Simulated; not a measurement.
```
CELL_PARAMETERS angstrom
      4.19506     4.21550    -0.00391
     -4.19438     4.21482    -0.00452
      0.00060    -0.00843     8.40826
ATOMIC_POSITIONS crystal
  Ba 0.00170 0.00402 0.99883
  Ba 0.00106 0.00344 0.49726
  Sr 0.51073 0.51344 0.99560
  Ba 0.50303 0.50526 0.49905
  Zr 0.50276 0.00582 0.24624
  Zr 0.50231 0.00503 0.75021
  Zr 0.00342 0.50507 0.24625
  Zr 0.00276 0.50457 0.75025
  O  0.52792 0.96682 0.99867
  O  0.47623 0.02555 0.49857
  O  0.96227 0.52817 0.99867
  O  0.02515 0.48044 0.49857
  O  0.23113 0.77638 0.24708
  O  0.27233 0.73262 0.75617
  O  0.77433 0.23320 0.24912
  O  0.73075 0.27421 0.75398
  O  0.27966 0.28194 0.21535
  O  0.23667 0.23885 0.77509
  O  0.73294 0.73521 0.26988
  O  0.77053 0.77269 0.72413
```

All values below come from PBE (plane waves to 420 eV, PAW). Spin–orbit coupling is left out; PBE gaps are too small against experiment. Its k-point mesh 4×4×3, Fermi–Dirac width 0.01 eV.

### Question
Give the composition and order of this alloy cell, and its volume, bond lengths and gap.

### Answer
A 20-atom cell of (Sr,Ba)ZrO3 started in the perovskite structure, site fractions Sr 0.250, Ba 0.750, short-range order -0.33 among the nearest mixed sites of the first mixed sublattice (0 is random, a negative value favours unlike neighbours), space group P1 at the end.
```
Property                                                                                                                                                                                                                             Result
---------------------------------------------------------  --------------------------------------------------------------------------------------------------------------------------------------------------------------------------------
volume per atom                                                                                                                                                                                                                    14.87 Å³
Ba–O bonds (within 1.22 times the sum of covalent radii)                                                                                                                                       2.985 Å on average, from 2.727 to 3.340 (36)
Ba–Zr bonds (within 1.22 times the sum of covalent radii)                                                                                                                                      3.645 Å on average, from 3.626 to 3.660 (24)
O–Zr bonds (within 1.22 times the sum of covalent radii)                                                                                                                                       2.116 Å on average, from 2.100 to 2.131 (24)
O–Sr bonds (within 1.22 times the sum of covalent radii)                                                                                                                                       2.898 Å on average, from 2.687 to 3.165 (10)
check of the structure type                                not passed: over a tenth of the atoms count other neighbours than the ideal type within 1.2 times their shortest bond (scaled by covalent radii), so no mixing enthalpy is given
PBE gap over the mesh and listed points off it                                                                                                                                                                                      3.35 eV
```
